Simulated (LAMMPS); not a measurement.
Symmetric tilt boundaries about [001] in SiC (zinc blende) at 0 K, each the lowest of many starting structures.

All values are model results, not measurements: classical force field (static), pair style vashishta, file SiC.vashishta; code LAMMPS.

```csv
rotation (°),energy,Σ,excess volume,plane
14.3,2.34 J/m²,65,0.29 Å,(810)
16.3,2.49 J/m²,25,0.35 Å,(710)
18.9,2.56 J/m²,37,0.36 Å,(610)
22.6,2.86 J/m²,13,0.45 Å,(510)
28.1,2.77 J/m²,17,0.35 Å,(410)
36.9,2.90 J/m²,5,0.45 Å,(310)
43.6,3.14 J/m²,29,0.47 Å,(520)
59.5,3.30 J/m²,65,1.30 Å,(740)
67.4,3.23 J/m²,13,1.09 Å,(320)
73.7,3.07 J/m²,25,0.94 Å,(430)
77.3,2.95 J/m²,41,0.85 Å,(540)
```

Caution (rows 14.3; 16.3; 18.9; 22.6; 28.1; 36.9): the lowest energy was reached by under three starts, so a lower structure may have been missed.

Caution: in zinc blende a boundary also has a polarity, which the axes of the two grains fix.
